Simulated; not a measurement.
Consider RuP$_{2}$ (space group Pnnm, No. 58; a = 5.1027 Å, b = 5.8686 Å, c = 2.8620 Å).

Levels (PAW): PBEsol (420 eV, scalar-relativistic without spin-orbit coupling); HSE06 (420 eV, spin-orbit coupling left out).

The geometry is relaxed with PBEsol.

- PBEsol lowest conduction level above the VBM at special points = Z 1.19 eV; T 1.37 eV; R 1.58 eV; Γ 1.62 eV

### Question
What does HSE06 give at this geometry for the lowest conduction level above the VBM at special points?

### Answer
The lowest conduction level above the VBM at special points becomes Z 2.03 eV; T 2.21 eV; R 2.50 eV; Γ 2.30 eV (PBEsol: Z 1.19 eV; T 1.37 eV; R 1.58 eV; Γ 1.62 eV).

Single points use the geometry relaxed with PBEsol. HSE06 gaps are upper bounds (no full band path). The levels and masses belong to the bands next to the band gap. No phonon test of stability was made.
